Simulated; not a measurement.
Here is the system:

```
Mg2Ge
1.0
    0.00000     3.00023     3.00023
    3.00023     0.00000     3.00023
    3.00023     3.00023     0.00000
Ge Mg
1 2
Direct
  0.00000   0.00000   0.00000
  0.25000   0.25000   0.25000
  0.75000   0.75000   0.75000
```

No spin polarisation.

Computed with r2SCAN (plane waves to 500 eV, PAW, without spin-orbit coupling). Settings: 9×9×9 k-points, 0.05 eV Fermi–Dirac smearing.

### Question
Predict the band gap, pressure, electron mass and smallest direct gap.

### Answer
* **Band gap**: 0.27 eV
* **Pressure**: 141.6 kbar
* **Electron mass**: 0.54 mₑ along k, 0.18 mₑ across (at X)
* **Smallest direct gap**: 2.60 eV

The cells carry an imposed strain or load. Masses are band curvatures over ±0.01 Å⁻¹ around the edge. Along k means along the line from Γ to the band edge. No phonon test of stability was made. The cell was made from Mg2Ge in the anti-fluorite structure (space group Fm-3m, No. 225) by this change: isotropic strain −5.76 %. A zero or small gap of Mg2Ge under isotropic strain −5.76 % can be the functional's error rather than a property of the material.

The program is a first-principles code.
